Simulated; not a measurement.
## A computed series for ZnS: response to strain

Consider ZnS in the zinc blende structure (space group F-43m, No. 216; a = 5.357 Å). Axes: x, y, z lie along the cube axes.

Strains are applied to the cell and any free atomic positions relax; under biaxial strain the out-of-plane vector relaxes too.

Calculations: PBEsol, without spin-orbit coupling.

```tsv
biaxial strain, plane normal [111], relaxed out of plane (%)	out-of-plane strain (%)
0	0.00
0.42	?
0.83	-0.54
1.25	-0.79
1.67	-1.06
2.08	-1.31
2.5	-1.56
```

### Question
Fit ε⊥ = −νε + γε² (strains in %) to the rows shown and predict the withheld row.

### Answer
Least squares on the printed values gives ν = 0.65 (the biaxial Poisson response) and γ = 0.011 (largest residual 0.01 %); this predicts -0.27 %, and the run gives -0.28 %, in agreement.

No phonon test of stability was made.
